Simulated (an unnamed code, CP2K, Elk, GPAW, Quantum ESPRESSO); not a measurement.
**Code comparison for BaSn₃Pd (I4mm, 5 atoms in the cell)**

Self-consistent single point, at a second geometry (lattice scaled by 0.98). First geometry:

```
BaSn3Pd
1.0
   -2.41481     2.41481     5.51283
    2.41481    -2.41481     5.51283
    2.41481     2.41481    -5.51283
Ba Sn Pd
1 3 1
Direct
  0.99999   0.99999   0.00000
  0.24954   0.74954   0.50000
  0.74954   0.24954   0.50000
  0.41256   0.41256   0.00000
  0.65038   0.65038   0.00000
```

Shared settings, as the unnamed code writes them: kpoints.mp_grid.grid = 5 5 5; scf.occupations.method = fermi_dirac; scf.occupations.width = 0.1 eV. Potentials and cutoffs stand in the table.

```tsv
code	model	ΔF from the first geometry (meV/atom)	pressure (GPa)	largest force (eV/Å)	cutoff
CP2K	PBEsol, GPW, TZVP-MOLOPT-SR-GTH basis, GTH-PBE potentials (GTH_POTENTIALS)	74.6	10.92	0.367	grid 500 Ry
Elk	PBEsol, all-electron FP-LAPW, Elk's shipped species files, default APW+lo basis	36.6	–	–	rgkmax 7
GPAW	PBEsol, GPAW PAW datasets PBEsol (made by gpaw-setup)	42.9	7.27	0.239	600 eV
Quantum ESPRESSO	PBEsol, GBRV 1.5 ultrasoft (PBESOL) pseudopotentials	43.7	7.30	0.258	40 Ry
unnamed code	PBEsol, PAW files made with PBE	42.0	7.17	0.251	default
```

Size of the force on each atom (eV/Å): Sizes of forces hide their directions.

```
code                Ba1    Sn2    Sn3    Sn4    Pd5
----------------  -----  -----  -----  -----  -----
CP2K              0.008  0.013  0.013  0.333  0.367
GPAW              0.034  0.073  0.073  0.127  0.239
Quantum ESPRESSO  0.039  0.084  0.084  0.129  0.258
unnamed           0.046  0.071  0.071  0.154  0.251
```

A dash marks a value that a program does not give, or that is left out as unsure.

On the unnamed code's run: spin polarisation is off.

The spread over the programs that give each value: ΔF from the first geometry within 38.0 meV/atom; pressure within 3.75 GPa; largest force within 0.128 eV/Å.

CP2K uses small atom-centred bases, whose incompleteness enters pressures, forces and empty levels differently from a plane-wave cutoff. Elk treats all electrons, but the usual bases taken here (sphere radii, linearisation, local orbitals, empty states) were not tested for convergence, so the values are no reference for the others. The unnamed code's pressure is given at a fixed set of plane waves, as the other plane-wave codes print theirs. In the pressure, CP2K (by 3.65) lies more than 1 GPa from the median of the plane-wave programs. In the sizes of the forces, CP2K (by 0.204) lies more than 0.08 eV/Å from the median of the plane-wave programs.

The starting cell comes from a database of computed structures (which also holds hypothetical and non-ambient phases and stackings), without a prior relaxation at this level. Its lattice was rescaled by a random factor within 2.5 % of one. For this run, on top of that: lattice scaled by 0.98.

Keys are those of the unnamed code.
